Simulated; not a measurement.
A run: CsPbBr3 with a change (uniaxial strain ε_yy = −1.07 %); PBE, PAW, 420 eV (no SOC).

Input:

Input:
```yaml
crystal:
  lattice:
    - [6.0027802833, 0, 0]
    - [0, 5.9385505343, 0]
    - [0, 0, 6.0027802833]
  atoms:
    - { symbol: Cs, position: [0, 0, 0] }
    - { symbol: Pb, position: [0.5, 0.5, 0.5] }
    - { symbol: Br, position: [0, 0.5, 0.5] }
    - { symbol: Br, position: [0.5, 0.5, 0] }
    - { symbol: Br, position: [0.5, 0, 0.5] }
basis: { ecutwfc: 420, ecutrho_ratio: 4, xc_grid: 2, fft_grid_basis: typed }
kpoints: { mp_grid: { grid: [6, 6, 6] } }
hamiltonian:
  xc: pbe
  dispersion: none
  pseudopotentials: { kind: paw }
scf: { occupations: { method: fermi_dirac, width: 0.05 }, convergence: { dr2_threshold: 0.0000000005 } }
relax: { f_tol: 0.005, max_steps: 50 }
output: { forces: true, stress: true }
checkpoint: { write: state.ck, write_every: 1000 }
```

Output (explanatory and most iteration lines left out):

```
Relaxation: its limit of steps is 50 (relax.max_steps)
Pseudopotential: Cs, paw, valence charge 9
Pseudopotential: Pb, paw, valence charge 14
Pseudopotential: Br, paw, valence charge 7
Crystal: 5 atoms, lattice volume = 213.986 Å³
Basis set: ecut = 420 eV, 4143 PW (Γ), exchange–correlation on 90×80×90 points (8 copies of the dense FFT grid, shifted against one another)
Bands: 27, of which v1, the nominal top of the filled ones, is band 22 counted from 1 (21 counted from 0)
Symmetry: 16 space group operations
Space group: P4/mmm (ITA 123), of the structure as read, at distance tolerance 6.0e-5 Å
k-points: 40 of 216
Functional: x = pbe(κ = 0.804, μ = 0.2195149727645171), c = pbe(β = 0.06672455060314922)
SCF iter   1: F=—  HF=-25933.272583 eV  |F-HF|=—  |Δ(HF+E_count)|=         —  Δρ=4.90e-4  dr2=5.22e-4  ethr=1.77e-3  ⟨swp⟩=7.9  Hψ=5753  notcnv=0
SCF iter   2: F=—  HF=-25933.272332 eV  |F-HF|=—  |Δ(HF+E_count)|=   2.51e-4  Δρ=1.90e-4  dr2=1.01e-4  ethr=1.19e-6  ⟨swp⟩=3.2  Hψ=3036  notcnv=0  defer=1
SCF 1 converged in 7 iterations: F = -25933.272460 eV  dr2 = 1.40e-10
relax step   1: F+E_penalty+E_count = -25933.27246010 eV  Δ(F+E_penalty+E_count) = +0.000e0 eV  max|allowed force component| = 6.953e-29 eV/Å  Δτ_max = 0.0000 Å  (7 SCF iters, accepted)
SCF converged after 7 iterations
Free energy (F): -25933.272460 eV
Internal energy: -25933.272460 eV  (E = F + TS)
E sigma→0 (E₀):  -25933.272460 eV
Fermi energy:    3.900826 eV
--- Forces (eV/Å), atoms counted from 1 ---
  atom   1  Cs    -0.00000000     0.00000000     0.00000000
  atom   2  Pb     0.00000000     0.00000000     0.00000000
  atom   3  Br    -0.00000000     0.00000000     0.00000000
  atom   4  Br     0.00000000     0.00000000    -0.00000000
  atom   5  Br     0.00000000     0.00000000     0.00000000
--- Stress (GPa, compression-positive) ---
        0.072441       0.000000       0.000000
        0.000000       0.485377       0.000000
        0.000000       0.000000       0.072441
  P = ⅓ Tr σ = 0.2101 GPa (2.101 kbar)
--- Relaxed structure (1 steps of the walk, 1 accepted, 0 SCFs on fresh bases) ---
  atoms:
    - { symbol: Cs, position: [0.0, 0.0, 0.0] }
    - { symbol: Pb, position: [0.5, 0.5, 0.5] }
    - { symbol: Br, position: [0.0, 0.5, 0.5] }
    - { symbol: Br, position: [0.5, 0.5, 0.0] }
    - { symbol: Br, position: [0.5, 0.0, 0.5] }
```

Spin-orbit coupling, missing from the scalar runs, can matter with Pb. No phonon test of stability was made. The cell was made from CsPbBr$_{3}$ in the cubic perovskite structure (space group Pm-3m, No. 221) by this change: uniaxial strain ε_yy = −1.07 %. Many cubic perovskites are stable only at high temperature; tilts and polar distortions were not tested. This is not the structure that CsPbBr3 has at room temperature and ambient pressure.
